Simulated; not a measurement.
H on the 1x1 (100) surface of rock-salt TiC (cut with top plane C + Ti), one in a 2x2 cell, energies for each (37.6 Å²). Energies are against ½ H2(g), without zero-point or thermal terms; each row is named by its start.

Level of theory: PBE (plane waves to 420 eV, PAW).

Task: Which site binds most strongly?
(A) top Ti
(B) hollow C-C-Ti-Ti
(C) top C

Result: C, top C. Adsorption energies: top C -0.47 eV; hollow C-C-Ti-Ti 0.54 eV; top Ti 1.64 eV.
